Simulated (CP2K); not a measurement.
Worked example: self-consistent single point of CaZrN2 (R-3m, 4 atoms in the cell) in CP2K.

Method: PBEsol, GPW, DZVP-MOLOPT-SR-GTH basis, GTH-PBE potentials (GTH_POTENTIALS) (CP2K).

The change in words: lattice scaled by 0.98. Reference geometry:
```xyz
4
Lattice="5.9615 0.0000 0.0000 5.0287 3.2019 0.0000 5.0287 1.4651 2.8471" Properties=species:S:1:pos:R:3 pbc="T T T"
Ca     0.0000     0.0000     0.0000
Zr     8.0094     2.3335     1.4235
N      3.8144     1.1113     0.6779
N     12.2045     3.5557     2.1691
```

Reference input (self-consistent single point, DFT PBEsol, GPW, DZVP-MOLOPT-SR-GTH basis, GTH-PBE potentials (GTH_POTENTIALS)): CUTOFF = 500 Ry; REL_CUTOFF = 50 Ry; SMEAR/METHOD = FERMI_DIRAC; ELECTRONIC_TEMPERATURE = 580.23 K; KPOINTS/SCHEME = MONKHORST-PACK 8 8 8; GAMMA_CENTERED = T; XC_FUNCTIONAL = PBE:PBESOL; Ca/BASIS_SET = DZVP-MOLOPT-SR-GTH; Ca/POTENTIAL = GTH-PBE-q10; Zr/BASIS_SET = DZVP-MOLOPT-SR-GTH; Zr/POTENTIAL = GTH-PBE-q12; N/BASIS_SET = DZVP-MOLOPT-SR-GTH. This run's input differs from it in these lines:

```diff
@@ -67,5 +67,5 @@
     &CELL
-      A 5.96153300 0.00000000 0.00000000
-      B 5.02866700 3.20193500 0.00000000
-      C 5.02866700 1.46507500 2.84709300
+      A 5.84230200 0.00000000 0.00000000
+      B 4.92809400 3.13789500 0.00000000
+      C 4.92809400 1.43577300 2.79015100
       PERIODIC XYZ
@@ -74,5 +74,5 @@
       Ca       0.00000000     0.00000000     0.00000000
-      Zr       8.00943350     2.33350500     1.42354650
-      N        3.81441261     1.11130842     0.67794979
-      N       12.20445439     3.55570158     2.16914321
+      Zr       7.84924500     2.28683400     1.39507550
+      N        3.73812444     1.08908182     0.66439076
+      N       11.96036556     3.48458618     2.12576024
     &END COORD
```

The program printed (abridged):

```
 SCF WAVEFUNCTION OPTIMIZATION

  Step     Update method      Time    Convergence         Total energy    Change
     1 NoMix/Diag. 0.30E+00      -     1.72876462      -104.6636178618 -1.05E+02
     2 Broy./Diag. 0.30E+00      -     0.18348169      -102.1122515748  2.55E+00
     3 Broy./Diag. 0.30E+00      -     0.19740216      -103.4217053352 -1.31E+00
     4 Broy./Diag. 0.30E+00      -     0.03296930      -103.9967263087 -5.75E-01
     5 Broy./Diag. 0.30E+00      -     0.03997269      -103.6440376664  3.53E-01
     6 Broy./Diag. 0.30E+00      -     0.00629827      -103.7334358972 -8.94E-02
   [... 6 lines left out ...]
    13 Broy./Diag. 0.30E+00      -     0.00002892      -103.7668779404  4.68E-05
    14 Broy./Diag. 0.30E+00      -     0.00000559      -103.7668489996  2.89E-05
    15 Broy./Diag. 0.30E+00      -     0.00000408      -103.7668487060  2.94E-07
    16 Broy./Diag. 0.30E+00      -     0.00000042      -103.7668403628  8.34E-06
  *** SCF run converged in    16 steps ***

  Overlap energy of the core charge distribution:               0.00000000000147
  Self energy of the core charge distribution:               -208.46227815626804
  Core Hamiltonian energy:                                     50.68147433320460
  Hartree energy:                                              70.13719101743642
  Exchange-correlation energy:                                -16.12321884095032
  Electronic entropic energy:                                  -0.00000871628767
  Fermi energy:                                                 0.38054242512928

  Total energy:                                              -103.76684036278300
  Total energy (extrapolated to T->0):                       -103.76683600463916

   [... lines left out ...]

 STRESS| Analytical stress tensor [bar]
 STRESS|                        x                   y                   z
 STRESS|      x        3.94012208774E+04  -2.23182925260E+03  -1.36162081336E+03
 STRESS|      y       -2.23182925260E+03   4.64108391481E+04  -3.96880475209E+02
 STRESS|      z       -1.36162081336E+03  -3.96880475209E+02   4.68191214804E+04
 STRESS| 1/3 Trace                                             4.42103938353E+04
```

The run converged in 16 iterations. Against the reference run the free energy falls by 6.7 meV/atom, the pressure goes from -6.51 to 4.42 GPa, the largest force goes from 0.140 to 0.200 eV/Å and no gap could be read off for this run, against 0.37 eV before. Levels overlap or are partly filled on the mesh, which the Fermi smearing can cause across a small gap, so this alone doesn't show that compression closes the gap.

The starting cell comes from a database of computed structures (which also holds hypothetical and non-ambient phases and stackings), without a prior relaxation at this level. Its lattice was rescaled by a random factor within 2.5 % of one. For this run, on top of that: lattice scaled by 0.98. Values carry the incompleteness of an atom-centred basis. The potentials were made for another functional than the one used. With a pressure of about 4 GPa the cell is away from its equilibrium volume at this level.

Cost on one core of a shared machine: roughly 3 min.
